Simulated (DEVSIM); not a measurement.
Structure: n-channel Si planar bulk MOSFET with ZrO2, at 250 K.

* **Gate length**: 40 nm
* **Source drain length**: 32 nm
* **Dielectric thickness**: 8.5 nm
* **Lateral straggle**: 2.9 nm
* **Underlap**: 0 nm
* **Junction depth**: 15.2 nm
* **Substrate depth**: 178 nm
* **Gate work function**: 4.06 eV
* **Source and drain doping**: 1.6e20 cm⁻³, Gaussian tails under the gate
* **Body doping**: 1.3e18 cm⁻³
* **Lifetime**: 5e-8 s
* **Supply**: 1 V
* **Halo peak**: 3.3e18 cm⁻³

All mobilities are scaled by 0.5; velocity saturation, μ/(1 + (μE/vsat)^b)^(1/b) with b = 2 for electrons and 1 for holes and E the electric field along each mesh edge, is on. Mobility is μmin + (μ − μmin)/(1 + (N/Nref)^α).

This is a model device: material constants are rounded textbook-type values typed into the input, and sizes, dopings and lifetimes were drawn at random. Values at 300 K; Nc and Nv go as T^1.5, mobilities as T to minus their exponent, the gap by Varshni's rule with the affinity fixed.

Si: gap (eV) 1.124, affinity (eV) 4.05, permittivity 11.7, Nc (cm⁻³) 2.86e19, Nv (cm⁻³) 3.1e19, μn (cm²/Vs) 1417, μp (cm²/Vs) 470, μn,min 52, μp,min 45, Nref,n 9.7e16, Nref,p 2.2e17, αn 0.68, αp 0.72, T exponent of μn 2.3, T exponent of μp 2.2, vsat,n (cm/s) 1e7, vsat,p (cm/s) 8.4e6, Varshni α (eV/K) 0.000473, Varshni β (K) 636. ZrO2: gap (eV) 5.7, affinity (eV) 2.6, permittivity 25.

DEVSIM, 2D drift-diffusion, Boltzmann statistics, complete ionisation; no quantum confinement, tunnelling, impact ionisation, self-heating, contact resistance or fringe fields beside the gate. Metal contacts follow the ideal Schottky-Mott rule: no Fermi-level pinning, no interface dipoles.

Transfer curves, |Id| in μA/μm:

```csv
Vg (V),Vd = 0.05 V,Vd = 1 V
-0.3,2.940e-6,0.0001418
-0.25,1.464e-5,0.0006701
-0.2,7.275e-5,0.003160
-0.15,0.0003597,0.01478
-0.1,0.001764,0.06800
-0.05,0.008556,0.3040
0,0.04078,1.287
0.05,0.1887,4.892
0.1,0.8247,15.34
0.15,3.183,37.43
0.2,9.720,72.57
0.25,21.86,119.0
0.3,37.66,174.2
0.35,54.27,236.2
0.4,70.20,303.4
0.45,84.99,374.8
0.5,98.59,449.6
0.55,111.1,527.3
0.6,122.7,607.3
0.65,133.4,689.3
0.7,143.4,773.0
0.75,152.8,858.2
0.8,161.5,944.7
0.85,169.8,1032
0.9,177.6,1121
0.95,184.9,1211
1,191.9,1301
```

Work out the subthreshold swing at low drain bias from the rows at -0.3 and -0.25 V, and compare it with the thermal limit.

log10(1.464e-5/2.940e-6) = 0.697 over 50.0 mV, so S = 71.7 mV/decade. The limit kT/q ln 10 is 49.6 mV/decade; the ratio is 1.45. This is the steepest step of the table.

Find both thresholds at the constant current 0.1 μA × (1 μm/L) a micrometre, and the DIBL.

The current is 2.50 μA/μm. Interpolating ln Id gives 0.141 V and 0.025 V; their difference over the 0.95 V of drain bias is 120 mV/V.

Source and drain are degenerate, where Boltzmann statistics are only rough. The electric field that drives the saturation includes the junctions' built-in field, which lowers the mobility there even at small currents: subthreshold currents come out too low, a known weakness of this choice.
